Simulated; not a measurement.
Thickness series in CdSe

Take CdSe in the wurtzite structure (space group P6_3mc, No. 186) as the base.

```xyz
4
Lattice="4.3827 0.0000 0.0000 -2.1914 3.7955 0.0000 0.0000 0.0000 7.1545" Properties=species:S:1:pos:R:3 pbc="T T T"
Cd     2.1914     1.2652     0.0034
Cd     0.0000     2.5304     3.5806
Se     2.1914     1.2652     4.4696
Se     0.0000     2.5304     0.8924
```

Cartesian axes are those of the cell as printed.

Free-standing slabs (4 atom(s) a layer) normal to the y axis with 15 Å of vacuum; in-plane cell held at bulk.

The values are results of PBE/PAW, scalar-relativistic without spin-orbit coupling, not measurements.

Notes on the quantities. excess energy per area of both faces: slab less bulk energy over the cell's area: twice a surface energy; layer's space group: with vacuum; d12: distance between the mean heights of the outermost two atomic planes, each averaged over its Cd and Se atoms, which buckle apart on relaxation.

```csv
change,band gap,excess energy per area of both faces,layer's space group,change of the spacing d12 from its bulk value of 1.265 Å
base,0.54 eV,–,–,–
1 layer,___,–,Pmn2_1 (No. 31),–
2 layers,1.34 eV,___,Pmc2_1 (No. 26),___
3 layers,___,0.48 J/m²,Pmn2_1 (No. 31),-19.8 %
4 layers,1.01 eV,0.48 J/m²,Pmc2_1 (No. 26),-19.8 %
```

Question: Complete the table.

Answer: 
- 1 layer, band gap: 1.70 eV
- 2 layers, excess energy per area of both faces: 0.47 J/m²
- 2 layers, change of the spacing d12 from its bulk value of 1.265 Å: -20.0 %
- 3 layers, band gap: 1.14 eV

The excess energy carries the mismatch between the slab's and the bulk's meshes. Whether these cells are dynamically stable was not tested.
